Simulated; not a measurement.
**InCuS2: point defects**

Consider an 8-atom supercell of InCuS₂ in the chalcopyrite structure (space group I-42d, No. 122; a = 5.483 Å, c = 11.044 Å) at its relaxed geometry.

One neutral defect a cell, atoms relaxed at fixed cell.

All numbers come from Kohn–Sham DFT with the PBEsol functional, run with PAW and 420 eV plane waves, scalar-relativistic without spin-orbit coupling.

```json
[
 {"change": "perfect supercell", "pressure": "0.0 GPa", "largest displacement of a host atom from its site in the perfect cell": "–"},
 {"change": "S on a In site (antisite)", "pressure": "-1.0 GPa", "largest displacement of a host atom from its site in the perfect cell": "0.23 Å"},
 {"change": "In on a S site (antisite)", "pressure": "4.1 GPa", "largest displacement of a host atom from its site in the perfect cell": "0.67 Å"},
 {"change": "In on a Cu site (antisite), symmetric start", "pressure": "14.3 GPa", "largest displacement of a host atom from its site in the perfect cell": "0.18 Å"},
 {"change": "Co on a Cu site, symmetric start", "pressure": "-0.6 GPa", "largest displacement of a host atom from its site in the perfect cell": "0.08 Å"},
 {"change": "Cu on a In site (antisite)", "pressure": "-7.0 GPa", "largest displacement of a host atom from its site in the perfect cell": "0.16 Å"}
]
```

The magnetic state is the one reached from the starting moments; the real material's order can differ, and small cells can't hold many antiferromagnetic ones. The cell is small, so the values are those of an ordered compound at a high defect concentration; dilute-limit values will differ. The mesh was chosen for an insulator and is coarse for the gapless case. Defects with a symmetric start kept the site's symmetry and may sit on a saddle; the others started slightly shaken. Spin-polarised in the final run: Co on a Cu site; the other runs are not.
